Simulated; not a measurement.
Structures of equal composition on the (000-1) surface of wurtzite AlN (N plane on top): 2x2 O adatom at H3; 2x2 O adatom at T4. The slabs share one bottom face, and each structure is named by its start. These are constructed structures in small cells; real faces may alloy, dewet or reconstruct in larger ones, and not all known structures of the face are among them. Slabs of about 13 Å, Fermi-Dirac smearing of 0.025 eV. Bottom of the slabs: H caps. Relaxed from the named starts with such symmetry as they have, on meshes of like density; energies extrapolated to zero smearing; spin only where a row says so; no spin-orbit coupling, no U. Brackets mark spin-polarised runs, whose order is one that fits the cell. Where a second, spin-polarised start was run, the lower counts.

Method: r2SCAN, at the PBE geometry (plane waves to 500 eV, PAW).

### Question
Order them by energy per 1x1 cell (lowest first) at the level r2SCAN, at the PBE geometry.

### Answer
2x2 O adatom at H3 (0.000 eV [spin, 3.0 μB a cell], no gap on the mesh), 2x2 O adatom at T4 (0.318 eV [spin, 0.8 μB a cell], no gap on the mesh)
